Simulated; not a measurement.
A structure of AlN 3C slid on a shuffle plane (in a parent form that need not be the stable one) off equilibrium:

```
CELL_PARAMETERS angstrom
      3.11347     0.00000     0.00000
     -1.55674     2.69635     0.00000
      0.00000     0.35951    15.25283
ATOMIC_POSITIONS crystal
  Al 0.00000 0.00000 0.00000
  N  0.99167 0.98333 0.12500
  Al 0.32222 0.64444 0.16667
  N  0.31389 0.62778 0.29167
  Al 0.64445 0.28889 0.33333
  N  0.63611 0.27222 0.45833
  Al 0.96667 0.93333 0.50000
  N  0.95833 0.91667 0.62500
  Al 0.28889 0.57778 0.66667
  N  0.28055 0.56111 0.79167
  Al 0.61111 0.22222 0.83333
  N  0.66944 0.33889 0.95833
```

Computed with PBE (plane waves to 420 eV, PAW). No spin–orbit coupling. Its k-point mesh 9×9×2, Fermi–Dirac width 0.01 eV.

### Question
What forces act on the atoms (eV/Å, in the order given)?

### Answer
```json
[
 {"atom": "Al1", "Fx": "0.000", "Fy": "-0.019", "Fz": "0.087"},
 {"atom": "N2", "Fx": "0.000", "Fy": "-0.035", "Fz": "0.014"},
 {"atom": "Al3", "Fx": "0.000", "Fy": "0.005", "Fz": "-0.012"},
 {"atom": "N4", "Fx": "0.000", "Fy": "-0.003", "Fz": "0.011"},
 {"atom": "Al5", "Fx": "0.000", "Fy": "0.000", "Fz": "-0.011"},
 {"atom": "N6", "Fx": "0.000", "Fy": "0.000", "Fz": "0.010"},
 {"atom": "Al7", "Fx": "0.000", "Fy": "0.002", "Fz": "-0.011"},
 {"atom": "N8", "Fx": "0.000", "Fy": "0.010", "Fz": "0.010"},
 {"atom": "Al9", "Fx": "0.000", "Fy": "0.009", "Fz": "-0.019"},
 {"atom": "N10", "Fx": "0.000", "Fy": "0.022", "Fz": "-0.040"},
 {"atom": "Al11", "Fx": "0.000", "Fy": "0.586", "Fz": "0.175"},
 {"atom": "N12", "Fx": "0.000", "Fy": "-0.577", "Fz": "-0.215"}
]
```
